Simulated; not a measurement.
Response to strain in TiB2

Take TiB₂ (space group P6/mmm, No. 191; a = 3.032 Å, c = 3.224 Å; relaxed with 0.1 eV smearing) as the base. Axes: x lies along a and z along c of the hexagonal cell.

Strains are applied to the cell and any free atomic positions relax.

All numbers come from Kohn–Sham DFT with the PBE functional, run with PAW and 420 eV plane waves, no spin-orbit coupling.

Notes on the quantities. energy relative to the base: free energy F.

```tsv
uniaxial strain ε_xx (%)	energy relative to the base (meV/atom)
0	0.0
0.5	0.4
1	1.7
1.5	3.8
2	?
2.5	10.4
3	14.8
```

Q: Fit ΔE = Aε² + Bε³ (ε in %) to the rows shown and predict the withheld row.

A: Least squares on the printed values gives A = 1.74 and B = -0.031 meV/atom (largest residual 0.0 meV/atom); this predicts 6.7 meV/atom, and the run gives 6.7 meV/atom, in agreement.

Stability against distortions was not tested. The final runs are not spin-polarised.
